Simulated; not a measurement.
hcp Mg, cell Mg64, at 300 K and a fixed volume of 22.95 Å³/atom (total pressure 0.8 GPa in the classical run, on this k-sampling). These are PBE (plane waves, PAW) values and carry that method's errors. k-points: one point, (1/4, 1/4, 1/4). The nuclei were sampled twice by Langevin dynamics: as classical particles (0.6 ps), and as quantum particles by path-integral MD with a ring of 4 beads (0.5 ps). The classical run's thermal shifts were scaled from its mean of 313 K to the target. k_BT = 25.9 meV.

```tsv
quantity	classical nuclei	quantum nuclei
kinetic energy of the nuclei (meV/atom)	39	41
potential energy above the static lattice (meV/atom)	37 ± 1	41 ± 1
pressure above the static lattice's (GPa)	0.82 ± 0.03	0.88 ± 0.01
U_iso of Mg (mean-square displacement along one axis)	0.012 Å²	0.012 Å²
Mg-Mg bond: mean and spread (Å)	3.198, 0.139	3.198, 0.144
```

Quantum less classical: total energy +6 ± 2 meV/atom, pressure +0.06 ± 0.03 GPa. The beads spread about their centres by 0.04 Å (Mg) rms. Sizes and k-sampling are small, so the differences are more reliable than the absolute values.
